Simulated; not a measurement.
Start from GaAs in the zinc blende structure (space group F-43m, No. 216; a = 5.667 Å).

The other end (x = 1) is AlAs in the zinc blende structure (space group F-43m, No. 216): 22.88 Å³/atom, gap 1.82 eV.

Computed with r2SCAN, PAW, 500 eV (no SOC).

Al replaces a fraction x of Ga; each row is one arrangement (x, atoms in the cell, starting space group or random), fully relaxed.

One change was made to it. Results:

The valence-band top at Γ (three highest levels, from the VBM) goes from 0.00, 0.00, 0.00 eV to 0.00, 0.00, -0.01 eV; the deviation of the volume from the linear (Vegard-type) interpolation amounts to 0.0 %; the band gap grows by 0.26 eV, from 0.96 eV to 1.22 eV.

### Question
Name the change that was made.
(A) x(Al) = 0.25, 8 atoms, Pmm2
(B) x(Al) = 0.5, 4 atoms, R3m
(C) x(Al) = 0.25, 8 atoms, Cm
(D) x(Al) = 0.5, 8 atoms, Pmn2_1
(E) x(Al) = 0.5, 8 atoms, P-4m2

### Answer
C, x(Al) = 0.25, 8 atoms, Cm. For comparison, the band gap in the other runs: x(Al) = 0.5, 4 atoms, R3m gives 1.34 eV; x(Al) = 0.5, 8 atoms, P-4m2 gives 1.63 eV; x(Al) = 0.25, 8 atoms, Pmm2 gives 1.31 eV; x(Al) = 0.5, 8 atoms, Pmn2_1 gives 1.73 eV.

These are small ordered cells, not random alloys; other orderings at the same x differ. Whether these cells are dynamically stable was not tested.
